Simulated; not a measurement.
Base system: Mg$_{3}$Sb$_{2}$ (space group P-3m1, No. 164; a = 4.5959 Å, c = 7.2716 Å).

Now apply this change: the cell is scaled by 0.9777 in all directions, atoms relaxed at fixed cell.

Levels (PAW): PBE (420 eV, without spin-orbit coupling); r2SCAN (500 eV, no SOC).

The geometry is relaxed with PBE.

- PBE band gap = 0.19 eV
- PBE pressure = 3.28 GPa
- PBE smallest direct gap = 1.29 eV

### Question
Predict the band gap, pressure and smallest direct gap from r2SCAN.

### Answer
The band gap rises by 0.32 eV (0.19 eV → 0.51 eV); the pressure shrinks by 0.81 GPa to 2.47 GPa; the smallest direct gap rises by 0.46 eV (1.29 eV → 1.75 eV).

Single points use the geometry relaxed with PBE. Their cutoffs differ, which shifts pressures a little. Spin-orbit coupling, missing from the scalar runs, can matter with Sb. The cells carry an imposed strain or load. Whether these cells are dynamically stable was not tested. A zero or small gap of Mg3Sb2 can be the functional's error rather than a property of the material.
